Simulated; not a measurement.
# PbS: response to strain

Start from PbS in the rock salt structure (space group Fm-3m, No. 225; a = 5.903 Å).

Strains are applied to the cell and any free atomic positions relax.

Calculations: PBEsol, no spin-orbit coupling.

```csv
case,volume per atom,pressure,band gap
base,25.71 Å³,0.0 GPa,0.19 eV
isotropic strain −1.50 %,24.57 Å³,3.0 GPa,zero
isotropic strain −1.00 %,24.94 Å³,1.91 GPa,0.07 eV
isotropic strain −0.50 %,25.32 Å³,___,___
isotropic strain +0.50 %,26.09 Å³,-0.87 GPa,0.25 eV
isotropic strain +1.00 %,26.49 Å³,-1.68 GPa,0.30 eV
isotropic strain +1.50 %,26.88 Å³,-2.43 GPa,0.36 eV
isotropic strain +2.00 %,27.28 Å³,-3.13 GPa,0.40 eV
isotropic strain +2.50 %,27.68 Å³,-3.78 GPa,0.45 eV
isotropic strain +3.00 %,28.09 Å³,-4.39 GPa,0.50 eV
```

Question: Complete the table.

Answer: 
- isotropic strain −0.50 %, pressure: 0.93 GPa
- isotropic strain −0.50 %, band gap: 0.13 eV

With Pb present, leaving out spin-orbit coupling can change the band edges. No phonon test of stability was made. The final runs are not spin-polarised. The zero or small gap of PbS can change with the level of theory.
